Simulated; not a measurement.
# Convergence study of the k-point mesh for CdF2 (I4mm, 3 atoms in the cell)

```
CdF2
1.0
    0.00000     2.68691     2.68691
    2.68691     0.00000     2.68691
    2.68691     2.68691     0.00000
Cd F
1 2
Direct
  0.00930   0.00930   0.99070
  0.25000   0.25000   0.25000
  0.75000   0.75000   0.75000
```

Computed with PBEsol, default PAW files made with PBE (plane waves).

Base settings: basis.ecutwfc = 420 eV; kpoints.mp_grid.grid = 8 8 8; hamiltonian.xc = pbesol; hamiltonian.pseudopotentials = {kind: paw} (the program's default PAW files); scf.occupations.method = fermi_dirac; scf.occupations.width = 0.02 eV.

The second cell is the first with its lattice scaled by 0.98.

Only quantities that move along the ladder and can be compared are tabulated.

The count of work is k-points × plane waves × bands × iterations; it is no time. 

The starting cell has typed, rounded lattice constants, without a prior relaxation at this level. Its lattice was rescaled by up to half a per cent. One atom was moved a little off its site on purpose. The program's pressure includes its estimate of the finite-basis (Pulay) stress.

| kpoints.mp_grid.grid | free energy less the last step's (meV/atom) | energy of the compressed cell less the first (meV/atom) | pressure (GPa) | gap on the mesh (eV) | count of work / last |
|---|---|---|---|---|---|
| 2 2 2 | 39.40 | 22.32 | 1.25 | 3.013 | 0.0043 |
| 3 3 3 | 3.08 | 20.93 | 0.79 | 3.162 | 0.0064 |
| 4 4 4 | 0.41 | 21.01 | 0.75 | 2.961 | 0.014 |
| 5 5 5 | 0.22 | 20.95 | 0.76 | 3.044 | 0.019 |
| 6 6 6 | 0.05 | 21.06 | 0.75 | 2.981 | 0.032 |
| 7 7 7 | -0.04 | 21.17 | 0.76 | 3.021 | 0.043 |
| 8 8 8 | -0.01 | 21.06 | 0.76 | 2.961 | 0.063 |
| 9 9 9 | 0.04 | 21.16 | 0.75 | 2.990 | 0.080 |
| 10 10 10 | 0.02 | 21.09 | 0.76 | 2.969 | 0.11 |
| 11 11 11 | 0.02 | 21.12 | 0.76 | 2.985 | 0.13 |
| 12 12 12 | -0.01 | 21.12 | 0.76 | 2.961 | 0.17 |
| 14 14 14 | -0.01 | 21.14 | 0.76 | 2.965 | 0.26 |
| 15 15 15 | 0.02 | 21.09 | 0.76 | 2.974 | 0.31 |
| 17 17 17 | 0.00 | 21.09 | 0.76 | 2.970 | 0.43 |
| 19 19 19 | 0.00 | 21.11 | 0.76 | 2.969 | 0.59 |
| 21 21 21 | 0.00 | 21.11 | 0.76 | 2.967 | 0.78 |
| 23 23 23 | 0.00 | 21.11 | 0.76 | 2.967 | 1.0 |

Coarsest kpoints.mp_grid.grid that holds the pressure within 0.05 GPa of the last step, with all finer ones: 3 3 3, at 0.0064 of the last step's count of work; the step before is off by 0.49 GPa.

Coarsest kpoints.mp_grid.grid that holds the energy of the compressed cell less the first within 0.2 meV/atom of the last step, with all finer ones: 3 3 3, at 0.0064 of the last step's count of work; the step before is off by 1.2 meV/atom.

Coarsest kpoints.mp_grid.grid that holds the free energy within 5 meV/atom of the last step, with all finer ones: 3 3 3, at 0.0064 of the last step's count of work; the step before is off by 39 meV/atom.

The energy difference between the two cells stays within 1 meV/atom of the last step's from 3 3 3 on, the total only from 4 4 4 on: much of the error is common to both cells and cancels.

The gap on the mesh jumps up and down from mesh to mesh; it is no smooth measure of convergence.

Keys are those of the program.
